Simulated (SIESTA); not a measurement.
Worked example: self-consistent single point of LiAg3 (P1, 4 atoms in the cell) in SIESTA.

Method: SIESTA with GGA PBEsol with spin-orbit coupling, numerical atomic orbitals TZP, PseudoDojo PBEsol fully relativistic norm-conserving potentials (rewritten from UPF to PSML).

```yaml
crystal:
  lattice:
    - [-2.02192, 2.02192, 4.05030]
    - [2.02192, -2.02192, 4.05030]
    - [2.02192, 2.02192, -4.05030]
  atoms:
    - { symbol: Li, position: [0.00600, 0.00101, 0.98997] }
    - { symbol: Ag, position: [0.74978, 0.25491, 0.51020] }
    - { symbol: Ag, position: [0.24289, 0.75955, 0.50727] }
    - { symbol: Ag, position: [0.50133, 0.48453, 0.99255] }
```

Reference input (self-consistent single point, DFT, GGA PBEsol, numerical atomic orbitals TZP, PseudoDojo PBEsol standard norm-conserving potentials (rewritten from UPF to PSML)): XC.functional = GGA; XC.authors = PBEsol; potentials = PseudoDojo PBEsol standard; PAO.BasisSize = TZP; PAO.EnergyShift = 0.01 Ry; MeshCutoff = 350 Ry; kgrid.MonkhorstPack = 5 5 6; OccupationFunction = MP; OccupationMPOrder = 0; ElectronicTemperature = 0.272 eV; PAO.Polarization.NonPerturbative = true; MaxSCFIterations = 150. This run's input differs from it in these lines:

```diff
@@ -1,2 +1,2 @@
-# files in the folder: Li.psml Ag.psml (PseudoDojo PBEsol standard)
+# files in the folder: Li.psml Ag.psml (PseudoDojo PBEsol fully relativistic)
 SystemName  LiAg3
@@ -38,2 +38,9 @@
 ElectronicTemperature        0.272 eV
+Spin                         spin-orbit
+%block DM.InitSpin
+  1 0.00 0.00 0.00
+  2 0.00 0.00 0.00
+  3 0.00 0.00 0.00
+  4 0.00 0.00 0.00
+%endblock DM.InitSpin
```

The program printed (abridged):

```
        iscf     Eharris(eV)        E_KS(eV)     FreeEng(eV)     dDmax    Ef(eV) dHmax(eV)
   scf:    1   -12734.890130   -12807.163322   -12807.218960  1.777515 -1.472671 19.457194
     spin moment: {S} , |S| = {    0.00000   -0.00000   -0.00000 }     0.00000
   scf:    2   -12848.041929   -12831.869911   -12831.918479  0.711885 -2.804113  7.027745
     spin moment: {S} , |S| = {    0.00000   -0.00000   -0.00000 }     0.00000
   scf:    3   -12836.205628   -12834.709103   -12834.755539  0.197390 -3.250012  0.897815
     spin moment: {S} , |S| = {    0.00000    0.00000   -0.00000 }     0.00000
   [... lines left out ...]
     spin moment: {S} , |S| = {   -0.00000    0.00000    0.00000 }     0.00000
   scf:    9   -12834.755887   -12834.755878   -12834.801672  0.000050 -3.402174  0.003867
     spin moment: {S} , |S| = {   -0.00000    0.00000   -0.00000 }     0.00000
   scf:   10   -12834.755947   -12834.755884   -12834.801673  0.000114 -3.402351  0.000187
     spin moment: {S} , |S| = {   -0.00000   -0.00000    0.00000 }     0.00000
   scf:   11   -12834.755884   -12834.755884   -12834.801673  0.000003 -3.402353  0.000121
     spin moment: {S} , |S| = {   -0.00000    0.00000    0.00000 }     0.00000
SCF Convergence by DM+H criterion
max |DM_out - DM_in|         :     0.0000025653
max |H_out - H_in|      (eV) :     0.0001212588
SCF cycle converged after 11 iterations

Using DM_out to compute the final energy and forces

siesta: E_KS(eV) =           -12834.7559

siesta: E_KS - E_eggbox =    -12834.7559

siesta: Atomic forces (eV/Ang):
     1    0.084884    0.055800   -0.264161
     2   -0.077188   -0.109921    0.133895
     3   -0.291976    0.164007    0.084247
     4    0.286650   -0.109139    0.042775
   Tot    0.002369    0.000747   -0.003245
   Max    0.291976
   Res    0.166138    sqrt( Sum f_i^2 / 3N )
   Max    0.291976    constrained

Stress tensor Voigt[x,y,z,yz,xz,xy] (kbar):       45.30       47.37       49.01       -0.20        0.54        1.10
(Free)E + p*V (eV/cell)   -12836.7540
   [... lines left out ...]
siesta: FreeEng =    -12834.801673
siesta: Cell volume =         66.233187 Ang**3
siesta:         -47.22704763        -45.15764281  kBar
   [... lines left out ...]
     1    -0.657182    3.657182    0.000000    0.000000    0.000000    0.000000  Li
     2     0.250158   18.749842    0.000000   -0.000000    0.000000    0.000000  Ag
     3     0.250577   18.749423    0.000000   -0.000000   -0.000000   -0.000000  Ag
     4     0.156446   18.843554    0.000000   -0.000000    0.000000   -0.000000  Ag
 Total    -0.000000                0.000000   -0.000000    0.000000    0.000000
```

The run converged in 11 iterations. Against the reference run the pressure goes from -3.55 to -4.72 GPa and the largest force hardly changes (0.346 to 0.345 eV/Å). The potentials were changed together with the spin-orbit coupling, so the pressure shift can't be put down to the coupling alone.

The starting cell comes from a database of computed structures (which also holds hypothetical and non-ambient phases and stackings), without a prior relaxation at this level. Its atoms were displaced at random from the sites of space group no. 139. Values carry the incompleteness of an atom-centred basis. With a pressure of about -5 GPa the cell is away from its equilibrium volume at this level.

Cost on one core of a shared machine: roughly 60 s.
